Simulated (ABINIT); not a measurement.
A self-consistent single point of a sheet of CdI2 (3 atoms in the cell) with ABINIT.

Level of theory: PBE, PAW (JTH v2.0 PBE PAW) (plane waves; ABINIT).

The change in words: lattice scaled in the plane by 0.98. Reference geometry:
```yaml
crystal:
  lattice:
    - [4.24000, 0.00000, 0.00000]
    - [-2.12000, 3.67195, 0.00000]
    - [0.00000, 0.00000, 17.44736]
  atoms:
    - { symbol: Cd, position: [0.00030, 0.98927, 0.50256] }
    - { symbol: I, position: [0.33322, 0.66715, 0.59224] }
    - { symbol: I, position: [0.66648, 0.34358, 0.40520] }
```

Reference input (self-consistent single point, DFT, PBE, plane waves, PAW (JTH v2.0 PBE PAW)): pseudos = [Cd.GGA_PBE-JTH.xml, I.GGA_PBE-JTH.xml]; ecut = 20 Ha; pawecutdg = 40 Ha; pawxcdev = 0; ixc = 11; occopt = 3; tsmear = 0.00367493 Ha; ngkpt = 6 6 1; nshiftk = 1; shiftk = 0 0 0; potentials = JTH v2.0 PBE PAW; nband = 18. This run's input differs from it in these lines:

```diff
@@ -3,6 +3,6 @@
 pseudos "Cd.GGA_PBE-JTH.xml, I.GGA_PBE-JTH.xml"
-acell 4.2400000000 4.2400002494 17.4473560000 Angstrom
+acell 4.1552000000 4.1552002097 17.4473560000 Angstrom
 rprim
          1.0000000000    0.0000000000    0.0000000000
-        -0.4999999706    0.8660254208    0.0000000000
+        -0.4999999748    0.8660254184    0.0000000000
          0.0000000000    0.0000000000    1.0000000000
@@ -13,5 +13,5 @@
 xcart
-         0.0240174800   -0.0394110179    8.7682908893
-        -0.0014861200    2.4497364363   10.3330744595
-         2.0974686400    1.2616225816    7.0696686512
+         0.0235371304   -0.0386227971    8.7682908893
+        -0.0014563976    2.4007416808   10.3330744595
+         2.0555192672    1.2363901163    7.0696686512
       Angstrom
```

Output (repeated stretches shortened):

```
--- !BeginCycle
solver: {iscf: 17, nstep: 50, nline: 4, wfoptalg: 10, }
tolerances: {toldfe: 1.00E-09, }
...

     iter   Etot(hartree)      deltaE(h)  residm     nres2
 ETOT  1  -70.824214451523    -7.082E+01 9.403E-02 2.039E+00
 ETOT  2  -70.939947487485    -1.157E-01 2.731E-03 6.768E-01
 ETOT  3  -70.937646235467     2.301E-03 2.355E-03 1.045E-01
 ETOT  4  -70.937615013717     3.122E-05 2.973E-03 9.935E-03
 ETOT  5  -70.937638618145    -2.360E-05 3.999E-04 3.735E-04
   [... 17 lines left out ...]
 ETOT 23  -70.937665729573    -1.198E-09 3.209E-06 8.039E-10
 ETOT 24  -70.937665739925    -1.035E-08 1.302E-05 2.715E-10
 ETOT 25  -70.937665740427    -5.017E-10 2.058E-06 2.319E-10
 ETOT 26  -70.937665741210    -7.833E-10 8.595E-06 1.414E-10
 At SCF step   26, etot is converged :
  for the second time, diff in etot=  7.833E-10 < toldfe=  1.000E-09

 Cartesian components of stress tensor (hartree/bohr^3)
  sigma(1 1)= -7.21650309E-05  sigma(3 2)= -1.69280380E-06
  sigma(2 2)= -7.11820151E-05  sigma(3 1)= -8.43272234E-08
  sigma(3 3)= -6.48007653E-05  sigma(2 1)=  5.96944550E-07

 ----iterations are completed or convergence reached----

 reduced coordinates (array xred) for    3 atoms
       0.000297999999     -0.010733000000      0.502557000000
       0.333224000004      0.667148999962      0.592243000000
       0.666478000011      0.343583999999      0.405200000000
 cartesian forces (eV/Angstrom) at end:
    1     -0.11898285569143     0.21659838170856    -0.47946596873349
    2      0.06307352252639    -0.08774230937330     1.20714291533145
   [... lines left out ...]
 Fermi (or HOMO) energy (hartree) =  -0.12768   Average Vxc (hartree)=  -0.14321
 Fermi (or HOMO) energy (eV) =  -3.47440   Average Vxc (eV)=  -3.89695
   [... lines left out ...]
'-kT*entropy'       : -7.48434484734545E-08
total_energy        : -7.09376680052862E+01
total_energy_eV     : -1.93031211422508E+03
...

-Cartesian components of stress tensor (GPa)         [Pressure=  2.0413E+00 GPa]
- sigma(1 1)= -2.12316815E+00  sigma(3 2)= -4.98039989E-02
- sigma(2 2)= -2.09424683E+00  sigma(3 1)= -2.48099215E-03
- sigma(3 3)= -1.90650402E+00  sigma(2 1)=  1.75627121E-02

 Calculation completed.
```

The run converged in 26 iterations. Against the reference run the free energy goes up by 37.5 meV/atom, the largest force goes from 0.906 to 1.212 eV/Å and the gap on the mesh goes from 2.586 to 2.562 eV.

The starting cell was generated: these elements placed on a structure prototype, without a prior relaxation; it need not be a known phase or ordering of this composition. Its atoms were displaced at random. For this run, on top of that: lattice scaled in the plane by 0.98. Spin-orbit coupling is off. Forces in this geometry exceed 1 eV/Å.

Cost on one core of a shared machine: roughly 5 min.
